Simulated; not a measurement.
**Hf: element substitutions**

Base system: Hf in the hcp (Mg type) structure (space group P6_3/mmc, No. 194).

Hf is modelled in the hexagonal space group P6₃/mmc (No. 194), the hcp (Mg type) structure, Pearson symbol hP2. Lattice parameters: a = b = 3.1591 Å, c = 4.9999 Å, α = β = 90.00°, γ = 120.00°. Hf on 2d is coordinated by 12 Hf at 3.095–3.159 Å (anticuboctahedral). (Neighbours: up to the widest gap in distance over summed covalent radii, below 1.35, at either atom.)

Each row replaces one element on all its sites; cell and atoms are relaxed.

Levels (PAW): PBEsol (420 eV, no SOC); r2SCAN (500 eV, no spin-orbit coupling); PBEsol+SOC (420 eV, noncollinear with spin-orbit coupling).

Pressures by level, all at the geometries relaxed with PBEsol:

```csv
case,PBEsol,r2SCAN,PBEsol+SOC
base,0.0 GPa,4.0 GPa,-0.3 GPa
Hf → Ti,0.0 GPa,4.2 GPa,0.0 GPa
Hf → Ta,0.0 GPa,4.3 GPa,-0.1 GPa
Hf → Sm,0.0 GPa,2.8 GPa,–
```

Sm was run ferromagnetic, with about 6.1 μB on each site at PBEsol; other magnetic orders were not ruled out. The f-shell occupation is the one the SCF found; it was not checked against other f-shell states. So large a moment points to nearly six f electrons (divalent Sm), whereas real Sm metal is trivalent with five, so the Sm row does not describe the real metal's f shell. The other levels were not relaxed again; they use the same geometry. The spin-orbit shifts are approximate. Swap products start from the parent's structure and symmetry; hcp Ta and hcp Sm are hypothetical here (at ambient conditions Ta is bcc and Sm rhombohedral), and stability was not tested. Run without spin polarisation: Hf, Ti, Ta.
